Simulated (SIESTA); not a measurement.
Several settings converged on a (111) slab of Ir (cut from a parent of space group no. 225; 3 atoms in the cell)

```
Ir
1.0
    2.70171     0.00000     0.00000
    1.35086     2.33975     0.00000
    0.00000     0.00000    18.41181
Ir
3
Direct
  0.33333   0.33333   0.38019
  0.66667   0.66667   0.50000
  0.00000   0.00000   0.61981
```

Base method: GGA PBE, numerical atomic orbitals DZP, PseudoDojo PBE standard norm-conserving potentials (rewritten from UPF to PSML) (SIESTA 5.4.2).

Base settings: XC.functional = GGA; XC.authors = PBE; potentials = PseudoDojo PBE standard; PAO.BasisSize = DZP; PAO.EnergyShift = 0.01 Ry; MeshCutoff = 400 Ry; kgrid.MonkhorstPack = 6 6 1; OccupationFunction = MP; OccupationMPOrder = 0; ElectronicTemperature = 100 meV.

Core times come from one kind of shared machine, to one figure; runs under 30 s give none.

**The vacuum**

The mesh stays at the base's, so the ladder's end is converged at best in this setting alone.

Only quantities that move along the ladder and can be compared are tabulated; forces are left out, as grid noise moves with the cell.

| vacuum between outermost atoms (Å) | free energy less the last step's (meV/atom) |
|---|---|
| 3.0 | -529.90 |
| 4.0 | -150.21 |
| 5.0 | -12.73 |
| 6.0 | -0.12 |
| 7.0 | 0.00 |
| 8.0 | -0.01 |
| 10.0 | 0.03 |
| 12.0 | -0.17 |
| 14.0 | 0.11 |
| 17.0 | 0.01 |
| 20.0 | -0.12 |
| 25.0 | -0.18 |
| 30.0 | 0.00 |

Smallest vacuum between outermost atoms (Å) that holds the free energy within 5 meV/atom of the last step, with all finer ones: 6.0; the step before is off by 13 meV/atom.

**The k-point mesh**

Only quantities that move along the ladder and can be compared are tabulated.

| kgrid.MonkhorstPack | free energy less the last step's (meV/atom) | largest difference of a force vector from the last step's (eV/Å) | core time / last (rough) |
|---|---|---|---|
| 3 3 1 | 737.81 | 1.060 | – |
| 4 4 1 | -249.59 | 0.334 | – |
| 5 5 1 | 53.68 | 0.156 | – |
| 6 6 1 | 29.93 | 0.117 | – |
| 7 7 1 | -26.49 | 0.010 | – |
| 9 9 1 | 9.39 | 0.009 | – |
| 10 10 1 | -7.64 | 0.071 | – |
| 12 12 1 | 2.94 | 0.024 | – |
| 14 14 1 | -3.80 | 0.027 | – |
| 16 16 1 | 3.75 | 0.015 | – |
| 19 19 1 | 1.25 | 0.018 | – |
| 22 22 1 | -0.67 | 0.004 | 0.4 |
| 26 26 1 | 0.64 | 0.016 | 0.6 |
| 31 31 1 | 0.13 | 0.001 | 0.9 |
| 36 36 1 | 0.00 | 0.000 | 1 |

Coarsest kgrid.MonkhorstPack that holds the free energy within 2 meV/atom of the last step, with all finer ones: 19 19 1; the step before is off by 3.8 meV/atom.

Coarsest kgrid.MonkhorstPack that holds the forces within 0.005 eV/Å of the last step, with all finer ones: 31 31 1; the step before is off by 0.016 eV/Å.

**The cutoff of the real-space grid**

The mesh stays at the base's, so the ladder's end is converged at best in this setting alone.

Only quantities that move along the ladder and can be compared are tabulated.

```csv
MeshCutoff,free energy less the last step's (meV/atom),largest difference of a force vector from the last step's (eV/Å)
200 Ry (202 Ry used),-4.83,0.013
240 Ry (264 Ry used),-1.82,0.004
280 Ry (291 Ry used),-1.78,0.014
340 Ry (380 Ry used),-0.47,0.008
400 Ry (454 Ry used),-0.33,0.016
480 Ry (510 Ry used),-0.39,0.009
600 Ry (654 Ry used),-0.05,0.004
800 Ry (808 Ry used),0.00,0.000
```

Coarsest MeshCutoff that holds the free energy within 1 meV/atom of the last step, with all finer ones: 340 Ry (380 Ry used); the step before is off by 1.8 meV/atom.

On the base run: the starting cell has typed, rounded lattice constants, without a prior relaxation at this level. The slab is cut from that crystal, and its faces are unrelaxed. Its lattice was rescaled by up to half a per cent. Spin polarisation is off. Values carry the incompleteness of an atom-centred basis. Without a gap this mesh is coarse (it stands for a supercell whose shortest in-plane vector is 16 Å).

Left out of this page: 1 run of the series outside the window shown, repeating another row's setting, or not comparable.
